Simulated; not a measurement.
Start of a relaxation of (GaSb)19/(InSb)1 zinc blende (110) superlattice on InSb (the substrate's cell is 0.3 % off cubic on its mesh, so the two in-plane strains differ):

```xyz
40
Lattice="4.6965 0.0000 0.0000 0.0000 6.6248 0.0000 0.0000 0.0000 42.2743" Properties=species:S:1:pos:R:3 pbc="T T T"
Ga     0.0000     0.0000     0.0000
Sb     2.3482     1.6562     0.0000
Ga     2.3482     3.3124     2.1014
Sb     0.0000     4.9686     2.1014
Ga     0.0000     0.0000     4.2027
Sb     2.3482     1.6562     4.2027
Ga     2.3482     3.3124     6.3041
Sb     0.0000     4.9686     6.3041
Ga     0.0000     0.0000     8.4055
Sb     2.3482     1.6562     8.4055
Ga     2.3482     3.3124    10.5069
Sb     0.0000     4.9686    10.5069
Ga     0.0000     0.0000    12.6082
Sb     2.3482     1.6562    12.6082
Ga     2.3482     3.3124    14.7096
Sb     0.0000     4.9686    14.7096
Ga     0.0000     0.0000    16.8110
Sb     2.3482     1.6562    16.8110
Ga     2.3482     3.3124    18.9123
Sb     0.0000     4.9686    18.9123
Ga     0.0000     0.0000    21.0137
Sb     2.3482     1.6562    21.0137
Ga     2.3482     3.3124    23.1151
Sb     0.0000     4.9686    23.1151
Ga     0.0000     0.0000    25.2164
Sb     2.3482     1.6562    25.2164
Ga     2.3482     3.3124    27.3178
Sb     0.0000     4.9686    27.3178
Ga     0.0000     0.0000    29.4192
Sb     2.3482     1.6562    29.4192
Ga     2.3482     3.3124    31.5205
Sb     0.0000     4.9686    31.5205
Ga     0.0000     0.0000    33.6219
Sb     2.3482     1.6562    33.6219
Ga     2.3482     3.3124    35.7233
Sb     0.0000     4.9686    35.7233
Ga     0.0000     0.0000    37.8247
Sb     2.3482     1.6562    37.8247
In     2.3482     3.3124    40.0495
Sb     0.0000     4.9686    40.0495
```

Method: PBE (plane waves to 420 eV, PAW). No spin–orbit coupling. Its k-point mesh 7×5×1, Fermi–Dirac width 0.01 eV.

Held fixed: cell quantities a, b, angles; free forces relaxed under 0.02 eV/Å.

Question: What does it relax into, and how much energy is released?

Answer: The energy falls by 0.532 eV, and the end has space group Pmm2, which the start had and the run cannot lower.

```xyz
40
Lattice="4.6965 0.0000 0.0000 0.0000 6.6248 0.0000 0.0000 0.0000 42.9195" Properties=species:S:1:pos:R:3 pbc="T T T"
Ga     0.0000     0.0476    -0.0147
Sb     2.3482     1.5944     0.0228
Ga     2.3482     3.3392     2.1232
Sb     0.0000     4.9221     2.0969
Ga     0.0000     0.0272     4.2340
Sb     2.3482     1.6188     4.2528
Ga     2.3482     3.3398     6.3876
Sb     0.0000     4.9310     6.3752
Ga     0.0000     0.0272     8.5150
Sb     2.3482     1.6176     8.5211
Ga     2.3482     3.3391    10.6575
Sb     0.0000     4.9301    10.6529
Ga     0.0000     0.0283    12.7907
Sb     2.3482     1.6173    12.7930
Ga     2.3482     3.3404    14.9288
Sb     0.0000     4.9309    14.9276
Ga     0.0000     0.0295    17.0643
Sb     2.3482     1.6182    17.0650
Ga     2.3482     3.3412    19.2010
Sb     0.0000     4.9315    19.2010
Ga     0.0000     0.0295    21.3377
Sb     2.3482     1.6182    21.3370
Ga     2.3482     3.3404    23.4731
Sb     0.0000     4.9309    23.4744
Ga     0.0000     0.0283    25.6113
Sb     2.3482     1.6173    25.6089
Ga     2.3482     3.3391    27.7445
Sb     0.0000     4.9301    27.7491
Ga     0.0000     0.0272    29.8870
Sb     2.3482     1.6176    29.8808
Ga     2.3482     3.3398    32.0144
Sb     0.0000     4.9310    32.0267
Ga     0.0000     0.0272    34.1679
Sb     2.3482     1.6188    34.1492
Ga     2.3482     3.3392    36.2788
Sb     0.0000     4.9221    36.3051
Ga     0.0000     0.0476    38.4166
Sb     2.3482     1.5944    38.3792
In     2.3482     3.3836    40.6607
Sb     0.0000     5.1173    40.6607
```
